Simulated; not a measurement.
**A cell of 33 Å² of the (000-1) surface of 4H silicon carbide (H on every top atom; a constructed slab, bottom: 1 H on 1 bottom sites), relaxed from a rattled start**

Level of theory: PBE (plane waves to 420 eV, PAW).

Model: 40-atom slab, 10.8 Å thick at the start with caps and adatoms (thin: gaps and levels are the slab's own), 4x4x1 mesh, Fermi-Dirac 0.01 eV, dipole correction, 20 atoms held, the rest relaxed; no spin, no spin-orbit, no U.

The energy released by relaxation comes out as 1.34 eV (this undoes the random rattle, with atoms moving by up to 0.13 Å, and is no property of the surface), the energy gained against the symmetric clean supercell is 0.000 eV and the cost is very roughly 6 core-minutes.
